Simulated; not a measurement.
Take MgSe in the rock salt structure (space group Fm-3m, No. 225; a = 5.4724 Å) as the base. Axes: x, y, z lie along the cube axes.

The values are results of r2SCAN (PAW; 500 eV plane waves; without spin-orbit coupling), not measurements.

Perturbation: the cell is compressed by 2.50 % along z with no lateral relaxation, atoms relaxed at fixed cell.

**Question.** Predict the stress tensor and what it implies for the stiffness.

**Answer.** Stress of the strained cell less that of the base (GPa, compression positive):
```
   0.98    0.00    0.00
   0.00    0.98    0.00
   0.00    0.00    3.62
```

Then −Δσ_ii/ε with ε = -0.0250 gives secant stiffness values (nonlinear terms included at this strain): C33 ≈ 145 GPa, C13 ≈ 39 GPa and C23 ≈ 39 GPa.

As a check, the harmonic strain energy −½ V₀ Δσ:ε is 5.8 meV/atom; the computed energy rise is 5.5 meV/atom.

Stability against distortions was not tested.
